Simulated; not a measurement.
**Response to strain in NaI**

Take NaI in the rock salt structure (space group Fm-3m, No. 225; a = 6.402 Å) as the base. Axes: x, y, z lie along the cube axes.

Strains are applied to the cell and any free atomic positions relax.

Computed with PBEsol/PAW, no SOC.

Notes on the quantities. pressure: mean of the normal stresses, compression positive; energy relative to the base: free energy F.

```
variant                          pressure   electron mass  energy relative to the base  volume per atom
------------------------------  ---------  --------------  ---------------------------  ---------------
base                             0.01 GPa  0.26 mₑ (at Γ)                   0 meV/atom         32.80 Å³
uniaxial strain ε_zz = −3.00 %   0.61 GPa  0.25 mₑ (at Γ)                +3.9 meV/atom         31.82 Å³
uniaxial strain ε_zz = −2.50 %   0.50 GPa  0.25 mₑ (at Γ)                +2.6 meV/atom         31.98 Å³
uniaxial strain ε_zz = −2.00 %   0.39 GPa  0.25 mₑ (at Γ)                +1.6 meV/atom         32.14 Å³
uniaxial strain ε_zz = −1.00 %   0.19 GPa  0.26 mₑ (at Γ)                +0.4 meV/atom         32.47 Å³
uniaxial strain ε_zz = −0.50 %   0.10 GPa  0.26 mₑ (at Γ)                +0.1 meV/atom         32.64 Å³
uniaxial strain ε_zz = +1.00 %  -0.15 GPa  0.26 mₑ (at Γ)                +0.3 meV/atom         33.13 Å³
uniaxial strain ε_zz = +1.50 %  -0.23 GPa  0.26 mₑ (at Γ)                +0.7 meV/atom         33.29 Å³
uniaxial strain ε_zz = +2.00 %  -0.30 GPa  0.26 mₑ (at Γ)                +1.3 meV/atom         33.46 Å³
uniaxial strain ε_zz = +2.50 %  -0.37 GPa  0.26 mₑ (at Γ)                +2.0 meV/atom         33.62 Å³
```

With I present, leaving out spin-orbit coupling can change the band edges. The levels and masses belong to the bands next to the band gap. Masses are band curvatures over ±0.01 Å⁻¹ around the edge. Stability against distortions was not tested.
